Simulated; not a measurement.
Take HgF2 in the fluorite structure (space group Fm-3m, No. 225; a = 5.539 Å) as the base. Axes: x, y, z lie along the cube axes.

Structures relaxed with PBEsol (plane waves to 420 eV, PAW, spin-orbit coupling left out).

Base:

Simulated powder pattern, Cu Kα1, λ = 1.54056 Å (kinematic, ideal powder, no thermal factors, no anomalous dispersion; the 8 strongest lines at most, above 2 %, up to 2θ = 90°):

```json
[
 {"2θ (°)": "27.88", "I/Imax (%)": "100", "hkl": "(111)"},
 {"2θ (°)": "32.30", "I/Imax (%)": "33", "hkl": "(200)"},
 {"2θ (°)": "46.33", "I/Imax (%)": "54", "hkl": "(220)"},
 {"2θ (°)": "54.94", "I/Imax (%)": "47", "hkl": "(311)"},
 {"2θ (°)": "57.60", "I/Imax (%)": "9.6", "hkl": "(222)"},
 {"2θ (°)": "74.63", "I/Imax (%)": "20", "hkl": "(331)"},
 {"2θ (°)": "76.92", "I/Imax (%)": "13", "hkl": "(420)"},
 {"2θ (°)": "85.89", "I/Imax (%)": "18", "hkl": "(422)"}
]
```

The change: biaxial strain −1.67 %, plane normal [111], relaxed out of plane (Cartesian); in-plane vectors clamped, the third vector and the atoms free.

Task: Predict the new powder pattern.

Result: 
Simulated powder pattern, Cu Kα1, λ = 1.54056 Å (kinematic, ideal powder, no thermal factors, no anomalous dispersion; the 8 strongest lines at most, above 2 %, up to 2θ = 90°):

```tsv
2θ (°)	d (Å)	I/Imax (%)	hkl
27.02	3.297	37	(111)
28.21	3.160	100	(1 1 -1)
32.35	2.765	45	(200)
45.63	1.986	39	(220)
47.16	1.926	35	(2 0 -2)
53.84	1.701	17	(311)
55.20	1.663	32	(3 1 -1)
55.87	1.644	15	(1 1 -3)
```

The indices refer to the base's conventional cell; one index is shown for lines that coincide. The space group is now R-3m (No. 166).

Whether these cells are dynamically stable was not tested.

The program is a quantum-chemistry and plane-wave code.
